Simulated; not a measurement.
A relaxation of the atoms of ScBi (rock salt, Fm-3m, lowered to I4mm at the start by moving one atom; 2 atoms in the cell) with the program.

Computed with LDA (PW92), default PAW files made with PBE (plane waves).

The change in words: one atom moved by 0.15 angstrom; relax: default → atoms; relax.f_tol: default → 0.1 eV/Å. Reference geometry:
```yaml
crystal:
  lattice:
    - [0.00000, 3.00306, 3.00306]
    - [3.00306, 0.00000, 3.00306]
    - [3.00306, 3.00306, 0.00000]
  atoms:
    - { symbol: Sc, position: [0.50000, 0.50000, 0.50000] }
    - { symbol: Bi, position: [0.00000, 0.00000, 0.00000] }
```

Reference input (self-consistent single point, DFT, LDA (PW92), plane waves, default PAW files made with PBE): basis.ecutwfc = 30.9 Ry; kpoints.mp_grid.grid = 10 10 10; hamiltonian.xc = lda; hamiltonian.pseudopotentials = {kind: paw} (the program's default PAW files); scf.occupations.method = gaussian; scf.occupations.width = 0.0073 Ry. This run's input differs from it in these lines:

```diff
@@ -7,3 +7,3 @@
   atoms:
-    - { symbol: Sc, position_ang: [3.003059, 3.003059, 3.003059] }
+    - { symbol: Sc, position_ang: [3.003059, 3.003059, 3.153062] }
     - { symbol: Bi, position_ang: [0.000000, 0.000000, 0.000000] }
@@ -22,2 +22,4 @@
     width: 0.0073 Ry
+relax:
+  f_tol: 0.1
 output:
```

The program printed (abridged):

```
   [... SCF lines of the steps left out ...]
relax step   1: F+E_penalty+E_count = -14176.34339065 eV  Δ(F+E_penalty+E_count) = +0.000e0 eV  max|allowed force component| = 6.740e-1 eV/Å  Δτ_max = 0.0000 Å  (6 SCF iters, dr2 threshold 1.00e-4 eV, accepted)
relax step   2: F+E_penalty+E_count = -14176.38522364 eV  Δ(F+E_penalty+E_count) = -4.183e-2 eV  max|allowed force component| = 2.627e-1 eV/Å  Δτ_max = 0.1052 Å  (5 SCF iters, dr2 threshold 2.84e-5 eV, accepted)
relax step   3: F+E_penalty+E_count = -14176.39311568 eV  Δ(F+E_penalty+E_count) = -7.892e-3 eV  max|allowed force component| = 3.456e-3 eV/Å  Δτ_max = 0.0298 Å  (6 SCF iters, accepted)
the relaxation is at rest under the 8 symmetry operations that the run kept from its start: a minimum is not shown …
Free energy (F): -14176.393116 eV
Internal energy: -14176.391107 eV  (E = F + TS)
E sigma→0 (E₀):  -14176.392111 eV
Entropy (-TS):   -0.002009 eV (-1.005 meV/atom)
Fermi energy:    10.639743 eV
--- Forces (eV/Å), atoms counted from 1 ---
  atom   1  Sc     0.00000000     0.00000000     0.00345371
  atom   2  Bi    -0.00000000     0.00000000    -0.00345870
--- Stress (GPa, compression-positive) ---
       -4.069725       0.000000       0.000000
        0.000000      -4.069725       0.000000
        0.000000       0.000000      -4.069690
  P = ⅓ Tr σ = -4.0697 GPa (-40.697 kbar)
   [... lines left out ...]
--- Relaxed structure (3 steps of the walk, 3 accepted, 0 SCFs on fresh bases) ---
  F+E_penalty+E_count = -14176.39311568 eV   max|allowed force component| = 3.456e-3 eV/Å
  atoms:
    - { symbol: Sc, position: [0.5124206589736385, 0.5124206589736385, 0.48757934102636147] }
    - { symbol: Bi, position: [0.012554374816906385, 0.012554374816906385, -0.012554374816906385] }
```

The run converged. 

Summary of the result:
| Item | Value |
|---|---|
| Free energy E − TS (on the zero of these files) | -14176.3931 eV |
| Fermi level (on the code's own zero) | 10.64 eV |
| Pressure | -4.07 GPa |
| Largest force (vector length) | 0.003 eV/Å |
| Relaxation steps | 3 |

The starting cell comes from a database of computed structures (which also holds hypothetical and non-ambient phases and stackings), without a prior relaxation at this level. Its lattice was rescaled by up to half a per cent. For this run, on top of that: one atom moved by 0.15 angstrom. The relaxation keeps the symmetry of its start, so its end need not be a minimum. The program's pressure includes its estimate of the finite-basis (Pulay) stress.

Keys are those of the program.
